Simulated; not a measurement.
## A computed series for Ti3Al: response to strain

Take Ti₃Al (space group P6_3/mmc, No. 194; a = 5.755 Å, c = 4.655 Å) as the base. Axes: x lies along a and z along c of the hexagonal cell.

Strains are applied to the cell and any free atomic positions relax; under biaxial strain the out-of-plane vector relaxes too.

The values are results of PBE, scalar-relativistic without spin-orbit coupling, earlier PAW set, not measurements.

Candidates:
(a) biaxial strain +3.09 %, plane normal [001], relaxed out of plane
(b) uniaxial strain ε_yy = −4.87 %
(c) biaxial strain +2.13 %, plane normal [001], relaxed out of plane

Notes on the quantities. energy relative to the base: free energy F.

Problem. Order them by energy relative to the base, lowest first.

Solution. (c) biaxial strain +2.13 %, plane normal [001], relaxed out of plane (+10 meV/atom), (a) biaxial strain +3.09 %, plane normal [001], relaxed out of plane (+21 meV/atom), (b) uniaxial strain ε_yy = −4.87 % (+26 meV/atom)

No phonon test of stability was made. The final runs are not spin-polarised.
